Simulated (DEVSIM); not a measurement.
System: GaP n+/n-/n+ resistor, at 250 K.

```csv
layer (left to right),material,thickness (μm),Nd (cm⁻³),τn (s),τp (s)
1,GaP,0.100,5.8e17,1.1e-6,1.1e-6
2,GaP,0.880,1.2e14,1.1e-6,1.1e-6
3,GaP,0.110,2.8e18,1.1e-6,1.1e-6
```

Left contact: ohmic. Right contact: ohmic. Voltage is applied to the left contact. Recombination: SRH at mid-gap, Auger. Mobility is constant in doping.

This is a model device: material constants are rounded textbook-type values typed into the input, and sizes, dopings and lifetimes were drawn at random. Values at 300 K; Nc and Nv go as T^1.5, mobilities as T to minus their exponent, the gap by Varshni's rule with the affinity fixed.

| parameter | GaP |
|---|---|
| gap (eV) | 2.26 |
| affinity (eV) | 3.8 |
| permittivity | 11.1 |
| Nc (cm⁻³) | 1.8e19 |
| Nv (cm⁻³) | 1.9e19 |
| μn (cm²/Vs) | 250 |
| μp (cm²/Vs) | 150 |
| T exponent of μn | 1.6 |
| T exponent of μp | 1.98 |
| Cn (cm⁶/s) | 1e-30 |
| Cp (cm⁶/s) | 1e-30 |
| Varshni α (eV/K) | 0.00058 |
| Varshni β (K) | 372 |

DEVSIM, 1D drift-diffusion, Boltzmann statistics, complete ionisation; no tunnelling, impact ionisation, image-force lowering or self-heating.

### Question
Give the dark forward current.

### Answer

```json
[
 {"V (V)": "0.05", "J (A/cm²)": "23"},
 {"V (V)": "0.15", "J (A/cm²)": "76"},
 {"V (V)": "0.25", "J (A/cm²)": "140"},
 {"V (V)": "0.35", "J (A/cm²)": "220"},
 {"V (V)": "0.45", "J (A/cm²)": "310"},
 {"V (V)": "0.55", "J (A/cm²)": "410"},
 {"V (V)": "0.65", "J (A/cm²)": "520"},
 {"V (V)": "0.75", "J (A/cm²)": "650"},
 {"V (V)": "0.85", "J (A/cm²)": "790"},
 {"V (V)": "0.95", "J (A/cm²)": "940"},
 {"V (V)": "1.10", "J (A/cm²)": "1200"},
 {"V (V)": "1.20", "J (A/cm²)": "1400"},
 {"V (V)": "1.30", "J (A/cm²)": "1600"},
 {"V (V)": "1.40", "J (A/cm²)": "1800"},
 {"V (V)": "1.50", "J (A/cm²)": "2000"},
 {"V (V)": "1.60", "J (A/cm²)": "2200"},
 {"V (V)": "1.70", "J (A/cm²)": "2400"},
 {"V (V)": "1.80", "J (A/cm²)": "2700"},
 {"V (V)": "1.90", "J (A/cm²)": "2900"},
 {"V (V)": "2.00", "J (A/cm²)": "3200"}
]
```
